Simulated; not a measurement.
Step 2 of the relaxation of O on the As site in zinc-blende BAs, charge +1: positions (Å) and forces (eV/Å). The numbers are results of PBE, PAW (plane waves to 420 eV), not measurements. 2×2×2 shifted k-points, no spin polarisation. The relaxation began from host sites, with small random moves. Other starts of this defect can end lower.

```
64
Lattice="9.6190 0.0000 0.0000 0.0000 0.0000 -9.6190 0.0000 9.6190 0.0000" Properties=species:S:1:pos:R:3:forces:R:3 pbc="T T T"
B     -0.0022     0.0207    -0.0184    0.2168   -0.2881    0.0369
B     -0.0015     2.4208    -2.3996    0.2147   -0.0066    0.2072
B      2.3709     2.4591    -0.0566   -0.4046    0.3730   -0.0283
B      2.4165    -0.0203    -2.3984   -0.0998    0.2915   -0.2010
O      1.2206     3.6820    -1.1926    0.1924   -0.0004   -0.0616
As     1.2014     1.2104    -3.5882    0.3143   -0.0757    0.1009
As     3.5816     1.2431    -1.2180   -0.0976   -0.5668   -0.0234
As     3.5741     3.5833    -3.5700    0.0777   -0.1666   -0.1456
B      0.0433     4.7508    -0.0620    0.7663   -0.2199   -0.3252
B      0.0059     7.2307    -2.4073   -0.0756   -0.1792   -0.1159
B      2.4235     7.2380    -0.0183    0.0623   -0.3058   -0.0057
B      2.3339     4.7206    -2.3399   -0.5709   -0.1752    0.6242
As     1.2136     8.4151    -1.2194   -0.1422    0.1874    0.2344
As     1.1936     5.9924    -3.5765   -0.0521   -0.0332   -0.0164
As     3.5787     5.9319    -1.1852    0.0740    0.5484    0.2356
As     3.6141     8.3958    -3.6028   -0.0274    0.0124    0.0193
B     -0.0109     0.0027    -4.8164   -0.0955    0.0424    0.0297
B      0.0199     2.3995    -7.2121   -0.1515    0.1743   -0.0491
B      2.3840     2.4093    -4.7922    0.2841   -0.1819   -0.1467
B      2.4093     0.0135    -7.2320    0.1336    0.0693    0.0166
As     1.2098     3.5963    -5.9924   -0.1671    0.4115   -0.3160
As     1.1888     1.2292    -8.4500   -0.0139    0.0301   -0.0697
As     3.6018     1.2218    -6.0231   -0.0719   -0.0662    0.1533
As     3.5667     3.6345    -8.4425    0.1700    0.2601   -0.0607
B      0.0136     4.8250    -4.8063   -0.1075   -0.3275    0.1025
B      0.0202     7.1925    -7.2441   -0.1872    0.1139    0.0455
B      2.4072     7.1971    -4.8051    0.1686    0.0067    0.0998
B      2.3885     4.8353    -7.2115    0.0651   -0.3409   -0.1003
As     1.2125     8.4159    -6.0180   -0.0862   -0.0640   -0.0648
As     1.2345     6.0028    -8.4842   -0.1728   -0.1363    0.4562
As     3.6048     6.0011    -6.0150    0.1186    0.1521    0.1433
As     3.6187     8.4288    -8.4151   -0.0515   -0.1461   -0.0971
B      4.8091     0.0069    -0.0008   -0.0482    0.1238    0.1331
B      4.7861     2.3770    -2.3969    0.4368    0.3633   -0.2411
B      7.1830     2.4037     0.0060    0.3702   -0.0966   -0.0207
B      7.2248     0.0074    -2.4050   -0.0764   -0.0893   -0.1846
As     6.0111     3.5863    -1.2053   -0.0235    0.1967   -0.0778
As     6.0107     1.1895    -3.6049   -0.1073    0.1007   -0.0056
As     8.4270     1.2289    -1.1834   -0.0871    0.0414    0.0871
As     8.4375     3.6211    -3.5733   -0.0216    0.2070   -0.4844
B      4.8419     4.7964     0.0039   -0.2596    0.0346    0.0901
B      4.7806     7.1610    -2.3742    0.2021    0.2136   -0.4617
B      7.2388     7.1993    -0.0018    0.0819   -0.0273    0.0822
B      7.2382     4.8021    -2.3941   -0.3951   -0.0520   -0.0711
As     6.0133     8.4009    -1.2036   -0.0612    0.0038    0.0422
As     6.0221     6.0106    -3.5972   -0.0874   -0.1534    0.0150
As     8.4615     5.9713    -1.2262   -0.1918    0.3440   -0.0053
As     8.4051     8.4202    -3.6190    0.1667   -0.0396    0.1016
B      4.7990     0.0010    -4.8104    0.1046   -0.0583   -0.0705
B      4.7744     2.4343    -7.2551    0.2330   -0.4568    0.3448
B      7.2105     2.3932    -4.8059    0.1337   -0.0185    0.0338
B      7.2280    -0.0082    -7.2191   -0.0942    0.0747    0.0002
As     6.0102     3.6091    -6.0193   -0.0735   -0.0241    0.0047
As     6.0088     1.2000    -8.4094   -0.1270    0.0265   -0.0499
As     8.4242     1.2146    -6.0257   -0.0894   -0.2183    0.1639
As     8.4416     3.5821    -8.4462    0.0078   -0.0332    0.1023
B      4.8099     4.8061    -4.7925   -0.1698    0.1071    0.0434
B      4.8134     7.2129    -7.2084   -0.0053    0.0370   -0.0598
B      7.2119     7.2084    -4.8193   -0.0141    0.0818    0.0514
B      7.2294     4.8149    -7.2207    0.1718    0.0438    0.0044
As     6.0095     8.4223    -6.0145    0.0758   -0.0720    0.0251
As     6.0312     6.0189    -8.4084   -0.0976   -0.0788   -0.1332
As     8.4351     6.0065    -6.0065   -0.0914    0.1120   -0.2661
As     8.4398     8.4195    -8.4343   -0.1469   -0.0863    0.1283
```

The cell's energy here lies 0.76 eV above the relaxed end, reached after 9 steps.
